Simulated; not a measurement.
The reference is GaN in the wurtzite structure (space group P6_3mc, No. 186; a = 3.1826 Å, c = 5.1854 Å). Axes: x lies along a and z along c of the hexagonal cell.

The values are results of Kohn–Sham DFT with the PBEsol functional, run with PAW and 420 eV plane waves, spin-orbit coupling left out, not measurements.

Base values:

- Width of the top valence band = 2.82 eV

Perturbation: the cell is compressed by 1.80 % along z with no lateral relaxation, atoms relaxed at fixed cell.

### Question
What does the calculation give for the stress after the change?

### Answer
The stress (xx, yy, zz, yz, xz, xy; compression positive) amounts to (1.84, 1.84, 7.03, 0.00, 0.00, 0.00) GPa.

### Question
Predict the new width of the top valence band.

### Answer
The width of the top valence band rises by 0.06 eV to 2.88 eV.

### Question
How does this affect the hole mass?

### Answer
The hole mass becomes 0.15 mₑ along z, 2.5 mₑ across (at Γ). Without the strain, two bands meet at the valence-band top, both with 2.1 mₑ along z, and with 0.17 and 2.2 mₑ across. The compression puts a different band, light along z, at the top.

The levels and masses belong to the bands next to the band gap. The cells carry an imposed strain or load. Masses are band curvatures over ±0.01 Å⁻¹ around the edge. Whether these cells are dynamically stable was not tested.
